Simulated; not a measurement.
## 1T (CdI2-type) MgBr2: properties by level of theory

| level (code) | lattice constant a (Å) | c axis length (Å) |
|---|---|---|
| LDA | 3.764 | 6.110 |
| PBE | 3.883 | 7.250 |
| PBEsol | 3.818 | 6.609 |
| r²SCAN-D4 | 3.835 | 6.341 |
| HSE06 | 3.854 | 7.134 |

Caveats: the cell comes from a level without a dispersion term, which matters for the spacing of layers, chains or molecules (LDA, PBE, PBEsol, HSE06). The program's density-functional and Hartree–Fock values are scalar-relativistic unless marked +SOC, with PAW data made under PBE.

The computed numbers hold no vibrational or temperature effects.

The program is a code for electronic structure.
